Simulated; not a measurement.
Base system: TiO2 in the anatase structure (space group I4_1/amd, No. 141).

TiO₂ is taken in the tetragonal space group I4₁/amd, origin choice 1 (No. 141), the anatase structure, Pearson symbol tI12. Conventional cell: a = b = 3.7697 Å, c = 9.5521 Å, α = β = γ = 90.00°. Ti on 4a is surrounded by 6 O at 1.928–1.982 Å. O on 8e is surrounded by 3 Ti at 1.928–1.982 Å. (Neighbours: up to the widest gap in distance over summed covalent radii, below 1.35, at either atom; cation-cation and far metal-metal contacts left out.)
(The calculation used a cell of 6 atoms; values per cell refer to that cell.)

Computed with PBEsol (PAW; 420 eV plane waves; no SOC).

Base values:

```
Item                            Value
----------------------------  -------
Gap between the host's bands  2.11 eV
```

The change: 0.136 holes added to each cell, a density of 2.0×10^21 cm⁻³, with a uniform compensating background at fixed cell and a 300 K Fermi–Dirac width.

**Question.** What happens to the gap between the host's bands?

**Answer.** The gap between the host's bands grows by 0.03 eV, from 2.11 eV to 2.14 eV.

**Question.** Estimate the effect on the Fermi level from band edge.

**Answer.** The Fermi level relative to the doped band's edge (positive inside the band; to 0.05 eV) comes out as +0.10 eV.

Carriers are added with a uniform compensating background; total energy and stress of such cells depend on the potential's zero and are not compared; many-body gap narrowing is missing at this level. Whether these cells are dynamically stable was not tested. The base started in C2/c and relaxed to I4_1/amd at this level. All final runs are without spin polarisation.
